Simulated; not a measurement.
Base system: KTaO₃ in the cubic perovskite structure (space group Pm-3m, No. 221; a = 3.9520 Å). Axes: x, y, z lie along the cube axes.

Computed with plane-wave PAW DFT at the LDA level (unnamed code 420 eV), no SOC.

It is then changed as follows: biaxial strain +3.00 %, plane normal [001], relaxed out of plane (Cartesian); in-plane vectors clamped, the length of the third vector free, the atoms held by symmetry on their centrosymmetric sites (P4/mmm, so no polar displacements or octahedral tilts).

### Question
Predict the new in-plane stress and out-of-plane strain.

### Answer
The mean in-plane stress (compression positive) amounts to -13.8 GPa; the out-of-plane strain amounts to -0.93 %.

Whether these cells are dynamically stable was not tested.
